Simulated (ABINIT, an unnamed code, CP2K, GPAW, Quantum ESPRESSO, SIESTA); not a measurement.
# One structure in several programs: Y2Mg (Cmcm, 6 atoms in the cell)

Self-consistent single point.

```xyz
6
Lattice="6.3784 -2.6089 0.0000 6.3784 2.6089 0.0000 0.0000 0.0000 5.2164" Properties=species:S:1:pos:R:3 pbc="T T T"
Y      8.3717    -1.3223     3.9123
Y      4.3850     1.3223     1.3041
Y      8.3717     1.3223     1.3041
Y      4.3850    -1.3223     3.9123
Mg     6.3784     1.2558     3.9123
Mg     6.3784    -1.2558     1.3041
```

All programs got the same cell, k-point mesh and kind of occupations (in the unnamed code's words: kpoints.mp_grid.grid = 4 4 3; scf.occupations.method = fermi_dirac; scf.occupations.width = 0.0073 Ry); potentials, basis and cutoffs are each program's usual ones.

```tsv
code	model	pressure (GPa)	largest force (eV/Å)	k-points	cutoff
ABINIT	PBEsol, norm-conserving pseudopotentials (PseudoDojo nc-sr-04 PBEsol standard)	-1.00	0.094	14	42 Ha
CP2K	PBEsol, GPW, DZVP-MOLOPT-SR-GTH basis, GTH-PBE potentials (GTH_POTENTIALS)	-0.15	0.125	26	grid 1000 Ry
unnamed code	PBEsol, PAW files made with PBE	-1.03	0.096	14	30.9 Ry
SIESTA	GGA PBEsol, numerical atomic orbitals DZP, PseudoDojo PBEsol standard norm-conserving potentials (rewritten from UPF to PSML)	-1.81	0.222	28	grid 400 Ry
GPAW	PBEsol, GPAW PAW datasets PBEsol (made by gpaw-setup)	-1.04	0.096	14	850 eV
Quantum ESPRESSO	PBEsol, PseudoDojo standard norm-conserving (PBESOL) pseudopotentials	-1.00	0.094	14	85 Ry
```

Size of the force on each atom (eV/Å): Sizes of forces hide their directions.

```csv
code,Y1,Y2,Y3,Y4,Mg5,Mg6
ABINIT,0.063,0.063,0.063,0.063,0.094,0.094
CP2K,0.122,0.122,0.122,0.122,0.125,0.125
unnamed code,0.061,0.061,0.061,0.061,0.096,0.096
SIESTA,0.222,0.222,0.222,0.222,0.109,0.109
GPAW,0.060,0.060,0.060,0.060,0.096,0.096
Quantum ESPRESSO,0.063,0.063,0.063,0.063,0.094,0.094
```

The spread over the programs that give each value: pressure within 1.66 GPa; largest force within 0.128 eV/Å.

The starting cell comes from a database of computed structures (which also holds hypothetical and non-ambient phases and stackings), without a prior relaxation at this level. Its lattice was rescaled by a random factor within 2.5 % of one. On the unnamed code's run: Without a gap this mesh is coarse (it stands for a supercell whose shortest vector is 16 Å).

Task: Why do the programs differ, and what cannot be compared?

Result: Differences of this kind can come from the potentials, where these differ, and from what each basis and cutoff leave unconverged. The zero of total energies and Fermi levels follows the potentials and each program's conventions, so they are not compared here. CP2K and SIESTA use small atom-centred bases, whose incompleteness enters pressures, forces and empty levels differently from a plane-wave cutoff. The unnamed code's pressure is given at a fixed set of plane waves, as the other plane-wave codes print theirs. The unnamed code's smearing width was typed in Ry to four decimals, so it matches the others to a few per cent. The programs reduce the same mesh by symmetry to different extents, which changes the work and not the result. In the force vectors, SIESTA (by 0.164) lies more than 0.08 eV/Å from the median of the plane-wave programs.

The shared mesh is coarse (it stands for a supercell whose shortest vector is 16 Å), so the values are not converged in it.

Left out of this page: Elk and FLEUR (not drawn, or without a comparable value).

The unnamed code is a quantum-chemistry and plane-wave program.

Keys are those of the unnamed code.
